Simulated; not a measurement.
System: interstitial H in Ga2S3 (Cc) (charge state +1). Level of theory: PBE, PAW (plane waves to 420 eV).

Settings: 80 host sites, the relaxed PBE lattice, the Γ point alone, smearing 0.01 eV, spin-restricted, no image-charge correction. Static, classical nuclei. The charge state is imposed; whether it is stable for some Fermi level was not computed. Sites that were not tried may lie lower.

Image 3 of the converged band (H moves alone to another site), 0.39 eV above the start, with the true forces in eV/Å:

```xyz
81
Lattice="11.439 0.000 0.020 0.000 13.101 0.000 -7.382 0.000 12.190" Properties=species:S:1:pos:R:3:forces:R:3 pbc="T T T"
Ga     7.689     0.385     2.276    0.0019    0.0005   -0.0012
Ga     4.017     0.426     8.392   -0.0018   -0.0019   -0.0009
Ga     7.669     6.968     2.431   -0.0767    0.0391    0.0317
Ga     4.028     6.988     8.427   -0.0001   -0.0022    0.0012
Ga     5.832     6.128     5.395   -0.0081   -0.0209    0.0321
Ga     2.202     6.135    11.466    0.0060    0.0006   -0.0133
Ga     5.853    12.646     5.348   -0.0010    0.0025    0.0029
Ga     2.176    12.675    11.438   -0.0002    0.0062   -0.0081
Ga     9.614     3.774     2.232    0.0260   -0.1164   -0.0042
Ga     5.885     3.929     8.355    0.0064   -0.0056    0.0048
Ga     9.606    10.482     2.247    0.0187    0.0157   -0.0115
Ga     5.891    10.485     8.370    0.0019    0.0017    0.0032
Ga     7.643     2.591     5.258    0.0993    0.0152    0.0827
Ga     4.075     2.603    11.391    0.0141   -0.0083   -0.0028
Ga     7.742     9.178     5.348   -0.0040    0.0092    0.0213
Ga     4.052     9.176    11.424    0.0020    0.0029    0.0035
S      5.697     5.968     3.058   -0.0070   -0.0245    0.0230
S      2.027     6.012     9.146   -0.0053   -0.0026    0.0037
S      5.697    12.534     3.013    0.0018    0.0061   -0.0024
S      2.009    12.576     9.111    0.0027   -0.0078    0.0021
S      3.868     0.546     6.061    0.0000   -0.0010    0.0025
S      0.175     0.554    12.146   -0.0011   -0.0016    0.0046
S      3.859     7.127     6.091   -0.0024    0.0027    0.0042
S      0.219     7.061    12.286    0.0103   -0.0175    0.0384
S      7.672     2.674     2.917    0.0099    0.0079    0.0462
S      4.009     2.690     9.064   -0.0075    0.0019    0.0061
S      7.736     9.207     3.006    0.0079    0.0042    0.0145
S      4.010     9.240     9.091   -0.0027   -0.0042    0.0085
S      5.810     3.862     6.013    0.0089   -0.0149    0.0098
S      2.189     3.869    12.124   -0.0007    0.0077    0.0204
S      5.845    10.390     6.030   -0.0103   -0.0037    0.0028
S      2.161    10.411    12.111   -0.0002   -0.0017    0.0014
S     11.308     0.605     0.155   -0.0074    0.0039    0.0108
S      7.604     0.600     6.218   -0.0030   -0.0277    0.0074
S     11.320     7.160     0.191   -0.0091   -0.0027    0.0174
S      7.654     7.118     6.201    0.0234   -0.0155   -0.0348
S      9.510     5.791     3.364    0.0736   -0.0276    0.0379
S      5.800     5.953     9.269   -0.0022    0.0031   -0.0008
S      9.437    12.479     3.201   -0.0039   -0.0044    0.0121
S      5.772    12.504     9.286   -0.0017   -0.0016    0.0057
Ga     2.033     3.718     2.267    0.0012   -0.0077    0.0077
Ga    -1.705     3.797     8.449    0.0085   -0.0665   -0.1129
Ga     2.009    10.257     2.303    0.0076    0.0049    0.0022
Ga    -1.687    10.269     8.412    0.0025    0.0046    0.0052
Ga     0.198     2.821     5.319   -0.0866    0.0167    0.0792
Ga    -3.530     2.844    11.427    0.0013    0.0037   -0.0059
Ga     0.150     9.418     5.351    0.0053    0.0017    0.0105
Ga    -3.532     9.408    11.443    0.0019   -0.0014   -0.0032
Ga     3.852     0.651     2.235   -0.0022   -0.0005   -0.0017
Ga     0.149     0.671     8.329    0.0028    0.0137    0.0032
Ga     3.861     7.224     2.250   -0.0077    0.0017   -0.0080
Ga     0.198     7.247     8.360   -0.0185   -0.0116    0.0059
Ga     2.020     5.917     5.287   -0.0007   -0.0147    0.0130
Ga    -1.665     5.913    11.432   -0.0020   -0.0218   -0.0164
Ga     2.015    12.450     5.285   -0.0077    0.0047    0.0108
Ga    -1.682    12.453    11.379   -0.0028    0.0027   -0.0013
S      0.051     2.676     2.990    0.0174   -0.0173    0.0399
S     -3.678     2.743     9.085   -0.0046   -0.0017    0.0194
S      0.005     9.281     3.021    0.0011    0.0046    0.0031
S     -3.688     9.286     9.113   -0.0018   -0.0037   -0.0020
S     -1.882     3.757     6.024    0.0239   -0.0364    0.1042
S     -5.524     3.836    12.133   -0.0012   -0.0025    0.0061
S     -1.849    10.381     6.079    0.0016    0.0023    0.0053
S     -5.531    10.375    12.165    0.0007   -0.0025    0.0011
S      1.982     5.971     2.951    0.0079   -0.0034    0.0013
S     -1.709     6.042     9.084    0.0081   -0.0497   -0.0034
S      1.970    12.515     2.951    0.0027   -0.0031    0.0031
S     -1.729    12.537     9.045    0.0042   -0.0004    0.0017
S      0.120     0.586     5.987    0.0137   -0.0203    0.0068
S     -3.566     0.590    12.089    0.0000    0.0011    0.0023
S      0.146     7.159     6.023    0.0010    0.0048    0.0004
S     -3.549     7.143    12.114    0.0079   -0.0025   -0.0041
S      5.635     3.863     0.086   -0.0051    0.0022    0.0253
S      1.884     3.919     6.248    0.0131   -0.0143   -0.0119
S      5.608    10.441     0.127   -0.0011   -0.0006    0.0006
S      1.894    10.452     6.247    0.0116   -0.0092   -0.0050
S      3.758     2.664     3.179    0.0030   -0.0033    0.0022
S      0.098     2.730     9.176   -0.0039   -0.0167    0.0503
S      3.760     9.223     3.202    0.0048   -0.0047    0.0023
S      0.068     9.243     9.316    0.0015   -0.0052    0.0000
H      9.325     5.102     4.671   -0.1679    0.4359   -0.6202
```
